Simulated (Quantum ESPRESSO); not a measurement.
Troubleshooting Quantum ESPRESSO: a failed run on SrAg (P1, 16 atoms in the cell). The aim is a self-consistent single point with DFT, PBEsol, plane waves, GBRV 1.5 ultrasoft (PBESOL) pseudopotentials.

Cell that was meant: a = 16.8359 Å, b = 4.7254 Å, c = 6.3729 Å, α = 90.00°, β = 90.00°, γ = 90.00°.

Part of the input:

```fortran
   occupations = 'smearing'
   smearing = 'cold'
   degauss = 0.0099958
   input_dft = 'scan'
/
&electrons
   conv_thr = 1.0e-11
```

Output (repeated stretches shortened):

```
 %%%%%%%%%%%%%%%%%%%%%%%%%%%%%%%%%%%%%%%%%%%%%%%%%%%%%%%%%%%%%%%%%%%%%%%%%%%%%%
     Error in routine set_dft_from_name (2):
     libxc needed for this functional
 %%%%%%%%%%%%%%%%%%%%%%%%%%%%%%%%%%%%%%%%%%%%%%%%%%%%%%%%%%%%%%%%%%%%%%%%%%%%%%

     stopping ...
```

From the messages shown, name the fault and mend the input.

The fault is a functional that needs a library missing from this build. The functional is available through Libxc alone, and this build has none. To fix it, drop the `input_dft` line, so that the functional is taken from the pseudopotential files (PBEsol, as was meant). A build with Libxc would not give the PBEsol run that was meant, as the input would still ask for SCAN. The program stopped before any SCF iteration.

An input that runs soundly differs in these lines (not the only fix; some lines may just follow from the change or write a value another way):
```diff
-   input_dft = 'scan'
```

With that input, the run converged in 21 iterations: free energy E − TS -39799.2341 eV; Fermi level (on the code's own zero) 9.01 eV; pressure -2.04 GPa; largest force (vector length) 0.259 eV/Å (DFT, PBEsol, plane waves, GBRV 1.5 ultrasoft (PBESOL) pseudopotentials).

On the sound input: the starting cell comes from a database of computed structures (which also holds hypothetical and non-ambient phases and stackings), without a prior relaxation at this level. Its atoms were displaced at random from the sites of space group no. 62. Without a gap this mesh is coarse (it stands for a supercell whose shortest vector is 17 Å).
